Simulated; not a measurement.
# Defect calculation: V_Mo+Cu_Mo in bcc Mo

The numbers are results of PBE, PAW (plane waves to 420 eV), not measurements. Details: 54-site cell; 4×4×4 shifted k-points; start: the Mo site; Mo 2.74 Å away; no Hubbard U; energies good to tenths of an eV; the relaxation kept the symmetry of the starting site; relaxed from one start, so a lower configuration may exist.

Neighbours after relaxation, in Å: of the emptied site: Cu 2.58, Mo 2.69, Mo 2.69, Mo 2.69, Mo 2.72, Mo 2.72, Mo 2.72, Mo 2.73 (the shell may go on); of the Cu atom: Mo 2.72, Mo 2.72, Mo 2.72, Mo 2.78, Mo 2.78, Mo 2.78.

Formation energies E_f are those of the neutral cell. Chemical conditions: host crystal and elements as references (Δμ(Mo) = 0.00 eV, Δμ(Cu) = 0.00 eV; Cu taken from its element, since no compound that bounds it was computed at this level; only phases computed here count, gases as isolated molecules at 0 K). Reference phases: Cu: fcc Cu, Mo: bcc Mo.

```csv
charge,moment (μB),point group,largest move off a lattice site (Å),"E_f, host crystal and elements as references (eV)"
0,not spin-polarised,C3v,0.16,3.76
```

Point groups are those of the whole cell at tolerances of 0.03 and 0.1 Å ("near" where only the looser one holds); none is given for unsettled states.

All states together cost very roughly 40 core-minutes.
